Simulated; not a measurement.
# Generalised stacking-fault line: Hf (hcp), pyramidal I {10-11} plane, cut in the gap of 0.41 Å, slip along 1/3<11-20>

Method: PBE (plane waves to 420 eV, PAW).

One fault in a tilted periodic cell of 12 layers (14.606 Å high, held); atoms relax along the normal alone, which with the held height raises the peaks somewhat. Slip vector 3.204 Å long. k-points: Γ-centred 13×7×3 mesh; occupations: Fermi-Dirac, 0.10 eV; spin polarisation not allowed. Spin-orbit coupling is left out.

```
fraction of slip | γ (mJ/m²)
    0.000 |  0
    0.083 | #### 82
    0.167 | ########## 233
    0.250 | ################## 398
    0.333 | ######################### 562
    0.417 | ############################# 665
    0.500 | ############################## 682
    0.583 | ############################# 665
    0.667 | ######################### 562
    0.750 | ################## 399
    0.833 | ########## 234
    0.917 | #### 82
```

```json
{
 "highest_fault_energy_on_the_line": "682 mJ/m² at 0.50 of the slip",
 "inner minima (faults that can rest on this line)": "none on the points computed",
 "steepest rise (ideal shear stress of rigid slip, from neighbouring points)": "6.2 GPa",
 "pressure_of_the_held_cell_at_the_peak": "0.39 GPa"
}
```
